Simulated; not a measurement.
**Quartz-high SiO2 (high-temperature phase)**

Level of theory: PBE-D3(BJ) (plane waves, PAW).

Settings: plane-wave cutoff 500 eV, scalar-relativistic PAW data made under PBE.

Cell (relaxed at this level):

Space group P6₂22 (No. 180); a = b = 5.0806 Å, c = 5.5684 Å, α = β = 90.00°, γ = 120.00°

```
atom  site  symmetry       x       y       z
----  ----  --------  ------  ------  ------
Si      3c       222  0.5000  0.0000  0.0000
O       6j       ..2  0.4138  0.2069  0.1667
```

- equilibrium volume per atom = 13.83 Å³/atom
- lattice parameter a = 5.081 Å
- lattice parameter c = 5.568 Å

Note: symmetry holds this phase in the static calculation, where it need not be a minimum; held by symmetry at 0 K, a high-temperature phase can be a saddle point.

Static lattice: no zero-point or thermal effects.

The result took very roughly 2.9 core-minutes.
